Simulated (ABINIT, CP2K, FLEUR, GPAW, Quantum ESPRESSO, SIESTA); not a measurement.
Code comparison for SrF2 (Fm-3m, 3 atoms in the cell)

Self-consistent single point.

```yaml
crystal:
  lattice:
    - [4.02682, 0.00000, 0.00000]
    - [2.01341, 3.48732, 0.00000]
    - [2.01341, 1.16244, 3.28788]
  atoms:
    - { symbol: Sr, position: [0.00000, 0.00000, 0.00000] }
    - { symbol: F, position: [0.75000, 0.75000, 0.75000] }
    - { symbol: F, position: [0.25000, 0.25000, 0.25000] }
```

All programs got the same cell, k-point mesh and kind of occupations (in CP2K's words: ); potentials, basis and cutoffs are each program's usual ones.

```csv
code,model,pressure (GPa),gap on the mesh (eV),k-points,cutoff
CP2K,"PBE, GPW, DZVP-MOLOPT-SR-GTH basis, GTH-PBE potentials (GTH_POTENTIALS)",8.05,7.243,260,grid 550 Ry
Quantum ESPRESSO,"PBE, PSlibrary ultrasoft (PBE, semicore) pseudopotentials",6.26,7.246,29,55 Ry
SIESTA,"GGA PBE, numerical atomic orbitals DZP, PseudoDojo PBE standard norm-conserving potentials (rewritten from UPF to PSML)",7.11,6.715,296,grid 300 Ry
GPAW,"PBE, GPAW PAW datasets PBE (gpaw-data 1.0.1)",–,7.247,29,950 eV
FLEUR,"PBE, all-electron FLAPW (FLEUR), scalar-relativistic valence",–,7.395,29,Kmax 3.9 1/bohr
ABINIT,"PBE, PAW (JTH v2.0 PBE PAW)",6.14,7.248,29,653 eV
```

A dash marks a value that a program does not give, or that is left out as unsure.

Gaps are read on the mesh.

The spread over the programs that give each value: pressure within 1.91 GPa; gap on the mesh within 0.680 eV.

The starting cell comes from a database of computed structures (which also holds hypothetical and non-ambient phases and stackings), without a prior relaxation at this level. Its lattice was rescaled by a random factor within 2.5 % of one. On CP2K's run: Values carry the incompleteness of an atom-centred basis. In the base run, with a pressure of about 8 GPa the cell is away from its equilibrium volume at this level.

**Question.** Why do the programs differ, and what cannot be compared?

**Answer.** Differences of this kind can come from the potentials, where these differ, and from what each basis and cutoff leave unconverged. The zero of total energies and Fermi levels follows the potentials and each program's conventions, so they are not compared here. CP2K and SIESTA use small atom-centred bases, whose incompleteness enters pressures, forces and empty levels differently from a plane-wave cutoff. FLEUR treats all electrons, but the usual bases taken here (sphere radii, linearisation, local orbitals, empty states) were not tested for convergence, so the values are no reference for the others. The pressure of GPAW is left out: its cutoff lies under the one at which its stress was checked. The programs reduce the same mesh by symmetry to different extents, which changes the work and not the result. In the pressure, CP2K (by 1.86) lies more than 1 GPa from the median of the plane-wave programs. In the gap, SIESTA (by 0.532) and FLEUR (by 0.149) lie more than 0.12 eV from the median of the plane-wave programs.

Left out of this page: Elk (unsound by tests on forces, stress, charge or solver warnings).
